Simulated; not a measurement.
```xyz
21
Lattice="21.0000 0.0000 0.0000 0.0000 14.5000 0.0000 0.0000 0.0000 5.4663" Properties=species:S:1:pos:R:3 pbc="T T T"
S      5.6116     5.6614     3.5909
W      5.9771     7.2500     1.9913
S      5.6116     8.8386     3.5909
S      7.3329     5.6117     0.8621
W      7.2125     7.2500     4.6111
S      7.3329     8.8883     0.8621
S      8.8703     5.7111     3.6497
W      8.8924     7.2500     1.7814
S      8.8703     8.7889     3.6497
S     10.5000     5.6704     0.9153
W     10.5000     7.2500     4.5648
S     10.5000     8.8296     0.9153
S     12.1297     5.7111     3.6497
W     12.1076     7.2500     1.7814
S     12.1297     8.7889     3.6497
S     13.6671     5.6117     0.8621
W     13.7875     7.2500     4.6111
S     13.6671     8.8883     0.8621
S     15.3884     5.6614     3.5909
W     15.0229     7.2500     1.9913
S     15.3884     8.8386     3.5909
```

All values below come from PBE (plane waves to 420 eV, PAW). Mesh 1×1×6. No spin polarisation, so a magnetic state wasn't tested. One-dimensional cell, images about 11 Å apart. An idealised model, cut from the flat sheet. Symmetry and one short period hold its shape; lower forms weren't sought. Values not marked SOC lack spin–orbit coupling.

Q: Tabulate the two highest filled and two lowest empty levels along the axis, from the valence top.

A: 
| k (2π/c) | v2 (eV) | v1 (eV) | c1 (eV) | c2 (eV) |
|---|---|---|---|---|
| 0.000 | -0.38 | 0.00 | 0.37 | 0.41 |
| 0.042 | -0.37 | 0.00 | 0.38 | 0.41 |
| 0.083 | -0.34 | -0.01 | 0.41 | 0.42 |
| 0.125 | -0.32 | -0.04 | 0.46 | 0.47 |
| 0.167 | -0.30 | -0.09 | 0.52 | 0.54 |
| 0.208 | -0.28 | -0.14 | 0.54 | 0.60 |
| 0.250 | -0.28 | -0.19 | 0.54 | 0.60 |
| 0.292 | -0.27 | -0.23 | 0.54 | 0.60 |
| 0.333 | -0.27 | -0.26 | 0.54 | 0.60 |
| 0.375 | -0.29 | -0.27 | 0.54 | 0.59 |
| 0.417 | -0.31 | -0.28 | 0.54 | 0.59 |
| 0.458 | -0.32 | -0.28 | 0.54 | 0.58 |
| 0.500 | -0.33 | -0.28 | 0.54 | 0.58 |
